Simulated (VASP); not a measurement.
# TiN: stress against strain

TiN (rock salt, Fm-3m, 9.303 Å³/atom and stress up to 0.17 GPa in the relaxed cell, cube axes along x, y and z) under an equal strain ε along x and y, with z held. PBEsol in VASP (plane waves, PAW), 600 eV, 18×18×18 Γ-centred mesh, Methfessel-Paxton smearing 0.10 eV; ions are relaxed, or left where forces stay under 0.02 eV/Å, within the symmetry of each cell. Stress is positive for a compressed cell.

Here s stands for strain and y for stress xx.

```csv
strain (%),stress xx (GPa)
-3.00,?
-1.50,12.53
-1.00,8.04
-0.50,3.82
0.00,-0.17
0.50,-3.91
1.00,-7.41
1.50,-10.68
```

Taking a straight line for y over the 7 complete rows: Means: s 0, y 0.317. About the means, the sum of products is -54.130 and the sum of squares of s is 7.0000; the slope is their ratio. Least squares gives y = 0.317 - 7.7329·s. Residuals (row less fit): 0.614, -0.010, -0.363, -0.487, -0.361, 0.006, 0.602; standard error 0.498 (degrees of freedom: 5). The slope gives the elastic constants C11 + C12 = about 770 GPa.

Predict the withheld y at s = -3.00 from the fit, and compare with the calculation.

y = 0.317 - 7.7329 × (-3.0) = 23.516 GPa. The calculation gives 27.81 GPa, 4.294 GPa above the prediction (11.2 % of the range of y in the table). The row lies outside the fitted rows, so this is an extrapolation. From the scatter of the fitted rows alone, a prediction at this place has a standard error of 0.776 GPa, so the miss is 5.5 times that.

A polynomial of degree 2 through the 12 other runs of the series gives 27.50 there, so most of the miss is curvature that the fit leaves out. In a metal these values are sensitive to mesh and smearing; energies are taken to zero smearing, stresses follow the free energy. The runs aren't spin-polarised. For TiN: the electron count is odd and the run is not spin-polarised, which forces a metal. Rows are the converged runs of the series near zero and its far end, less any whose ions stayed unrelaxed beside relaxed ones; series whose fitted rows scatter by over a few per cent of the range, as at a crossing or softening among them, aren't shown in this form. Most that stay on the fit to the last digits aren't either.
